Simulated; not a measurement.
**A computed series for SnSe: response to strain**

The parent structure is SnSe in the GeS type structure (space group Pnma, No. 62; layered, stacked along the Cartesian x axis).

```xyz
8
Lattice="11.5344 0.0000 0.0000 0.0000 4.1208 0.0000 0.0000 0.0000 4.5784" Properties=species:S:1:pos:R:3 pbc="T T T"
Sn     1.3607     1.0302     0.5335
Sn     4.4065     3.0906     2.8226
Sn    10.1737     3.0906     4.0449
Sn     7.1279     1.0302     1.7557
Se     9.8448     1.0302     2.2222
Se     7.4567     3.0906     4.5114
Se     1.6895     3.0906     2.3561
Se     4.0776     1.0302     0.0670
```

Cartesian axes are those of the cell as printed.

Strains are applied to the cell and any free atomic positions relax.

Levels (PAW, earlier PAW set): r2SCAN+rVV10 (500 eV, no SOC); HSE06 (420 eV, scalar-relativistic without spin-orbit coupling).

Band gaps by level, all at the geometries relaxed with r2SCAN+rVV10:

```tsv
case	r2SCAN+rVV10	HSE06
base	0.89 eV	1.05 eV
uniaxial strain ε_xx = +5.99 %	0.77 eV	?
strain tensor (xx, yy, zz, yz, xz, xy) = (+2.96, +1.38, −1.66, −1.01, +0.49, −0.24) %	0.89 eV	?
```

Complete the table.


- uniaxial strain ε_xx = +5.99 %, HSE06: 1.02 eV
- strain tensor (xx, yy, zz, yz, xz, xy) = (+2.96, +1.38, −1.66, −1.01, +0.49, −0.24) %, HSE06: 1.13 eV

Single points use the geometry relaxed with r2SCAN+rVV10. HSE06 gaps are upper bounds (no full band path). No phonon test of stability was made.
